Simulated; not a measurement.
Cost and result by functional for the adsorption energy of H on monolayer hBN, one in a 3x3 cell, started at the site 'top B', in the program (plane waves, PAW). Single points on the PBE structure, on one kind of machine; costs are rough ratios of the slab run's core time (references not counted) to the cheapest single point. r2SCAN's cost holds its higher cutoff (500 against 420 eV). Differences are taken against r2SCAN for comparison alone: no measured value is at hand, so the table doesn't rank accuracy. The points keep PBE's geometry, so the relaxation of a polaron and the settling of charge on one site are left out.

Set-up: 19 atoms; mesh 3x3x1; 0.01 eV smearing; dipole correction on; 1 atoms held, the rest relaxed; no symmetry held; spin-polarised, ending with about 1.0 μB a cell; orders that need a larger cell were not tried, no spin-orbit, no U, no dispersion correction. At the end it is bonded to B. In PBE it is, or lies within 0.03 eV of, the lowest of the starts that converged. These notes are the PBE run's. r2SCAN: The program's check for a lower electronic state was not made. Adsorption energies are against ½ H2(g). A negative adsorption energy means that the adsorbate is more stable on the surface than in its reference.

```json
[
 {"functional": "RPBE", "relative cost": "1", "adsorption energy (eV)": "2.38", "less r2SCAN (eV)": "0.02"},
 {"functional": "r2SCAN", "relative cost": "2", "adsorption energy (eV)": "2.37", "less r2SCAN (eV)": "0.00"},
 {"functional": "PBE (the relaxed run's value)", "relative cost": "–", "adsorption energy (eV)": "2.28", "less r2SCAN (eV)": "-0.08"}
]
```

The values span 0.10 eV, while the single points' costs differ by a factor of roughly 2. Differences are of unrounded values.

The program is a code for electronic structure.
